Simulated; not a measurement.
Troubleshooting the program: a failed run on TiAs2O7 (P2_1/c, 40 atoms in the cell). The aim is a self-consistent single point with DFT, PBEsol, plane waves, default PAW files made with PBE.

Cell that was meant: a = 5.1492 Å, b = 13.0052 Å, c = 9.6663 Å, α = 90.00°, β = 120.87°, γ = 90.00°.

Part of the input:

```yaml
    - [0.000000, 13.005214, 0.000000]
    - [-4.958995, 0.000000, 8.297367]
  atoms:
    - { symbol: As, position_ang: [0.235677, 0.811382, 0.440084] }
    - { symbol: As, position_ang: [0.764316, 0.311384, 0.059924] }
    - { symbol: As, position_ang: [0.764319, 0.188615, 0.559923] }
    - { symbol: As, position_ang: [0.235680, 0.688626, 0.940083] }
    - { symbol: As, position_ang: [0.877464, 0.515566, 0.690557] }
    - { symbol: As, position_ang: [0.122540, 0.015567, 0.809441] }
    - { symbol: As, position_ang: [0.122537, 0.484431, 0.309442] }
    - { symbol: As, position_ang: [0.877461, 0.984430, 0.190557] }
    - { symbol: Ti, position_ang: [0.643004, 0.654097, 0.346697] }
    - { symbol: Ti, position_ang: [0.356999, 0.154099, 0.153302] }
    - { symbol: Ti, position_ang: [0.356997, 0.345900, 0.653301] }
    - { symbol: Ti, position_ang: [0.643002, 0.845898, 0.846697] }
    - { symbol: O, position_ang: [0.318100, 0.743105, 0.321000] }
    - { symbol: O, position_ang: [0.681898, 0.243106, 0.178999] }
    - { symbol: O, position_ang: [0.681902, 0.256905, 0.678998] }
    - { symbol: O, position_ang: [0.318103, 0.756903, 0.821000] }
    - { symbol: O, position_ang: [0.537803, 0.679405, 0.127298] }
    - { symbol: O, position_ang: [0.462200, 0.179394, 0.372701] }
    - { symbol: O, position_ang: [0.462198, 0.320605, 0.872700] }
    - { symbol: O, position_ang: [0.537801, 0.820603, 0.627298] }
    - { symbol: O, position_ang: [0.725998, 0.616499, 0.564802] }
    - { symbol: O, position_ang: [0.274002, 0.116501, 0.935196] }
    - { symbol: O, position_ang: [0.274004, 0.383498, 0.435197] }
    - { symbol: O, position_ang: [0.726000, 0.883496, 0.064802] }
    - { symbol: O, position_ang: [0.986001, 0.572906, 0.381098] }
    - { symbol: O, position_ang: [0.013997, 0.072894, 0.118901] }
    - { symbol: O, position_ang: [0.014000, 0.427104, 0.618901] }
    - { symbol: O, position_ang: [0.985999, 0.927103, 0.881097] }
    - { symbol: O, position_ang: [0.911004, 0.775397, 0.427597] }
    - { symbol: O, position_ang: [0.089000, 0.275398, 0.072403] }
    - { symbol: O, position_ang: [0.088998, 0.224600, 0.572402] }
    - { symbol: O, position_ang: [0.910997, 0.724599, 0.927604] }
    - { symbol: O, position_ang: [0.362699, 0.534605, 0.257998] }
    - { symbol: O, position_ang: [0.637299, 0.034594, 0.242001] }
    - { symbol: O, position_ang: [0.637302, 0.465405, 0.742000] }
    - { symbol: O, position_ang: [0.362703, 0.965403, 0.757998] }
    - { symbol: O, position_ang: [0.185403, 0.938794, 0.369399] }
```

Output, abridged:

```
SCF iter   1: F=—  HF=-19736975.779285 eV  |F-HF|=—  |Δ(HF+E_count)|=         —  Δρ=4.87e1  dr2=2.05e7  ethr=1.77e-3  ⟨swp⟩=93.0  Hψ=52081  notcnv=40  defer=792
all-band conjugate gradients solve this SCF's bands
preconditioner: auto → LDOS
SCF iter   2: F=—  HF=322631.629457 eV  |F-HF|=—  |Δ(HF+E_count)|=    2.01e7  Δρ=9.42e0  dr2=2.56e5  ethr=1.77e-3  ⟨swp⟩=23.5  Hψ=14273  notcnv=0  defer=159
   [... lines left out ...]
SCF iter  13: F=—  HF=315461.820452 eV  |F-HF|=—  |Δ(HF+E_count)|=   1.66e-3  Δρ=2.32e-5  dr2=1.47e-6  ethr=7.18e-9  ⟨swp⟩=16.0  Hψ=3059  notcnv=0  defer=120
SCF iter  14: F=—  HF=315461.820450 eV  |F-HF|=—  |Δ(HF+E_count)|=   2.36e-6  Δρ=1.08e-5  dr2=2.37e-7  ethr=4.39e-10  ⟨swp⟩=22.8  Hψ=3566  notcnv=0  defer=120
SCF iter  15: F=315461.820450 eV  HF=315461.820450 eV  |F-HF|=3.49e-9  |Δ(HF+E_count)|=   5.65e-8  Δρ=2.79e-6  dr2=1.35e-8  ethr=2.98e-11  ⟨swp⟩=106.2  Hψ=22663  notcnv=0
Error: refused after 15 iterations: one_centre_occupation = 7.68e0 (threshold 2.00e0); read on the As atom at site 7 (counted from 0), in its partial waves of l = 3. The loop had accepted its state. The figure is how many electrons the atom's PAW partial-wave expansion lays in one spin orbital inside its sphere. Of a state that the partial waves describe, at an atom whose sphere does not reach far into another's, it is at most what a level can hold: about one, and more with the corrected tetrahedra; the threshold leaves room over one. Most likely the run has filled a ghost state, a level that the dataset's projectors bind and the atom lacks (a dataset that is sound under one [...]
```

Task: Diagnose the run.

Result: The fault is this: fractional positions typed under position_ang. Numbers meant as fractions of the cell vectors were read as lengths, or the reverse, so the atoms sit in the wrong places. To fix it, make label and numbers agree, by changing either. The run ended without a result after 15 iterations.

On the sound input: the starting cell comes from a database of published, mostly measured structures (it also holds non-ambient and calculated ones), without a prior relaxation at this level. Its lattice was rescaled by a random factor within 2.5 % of one.
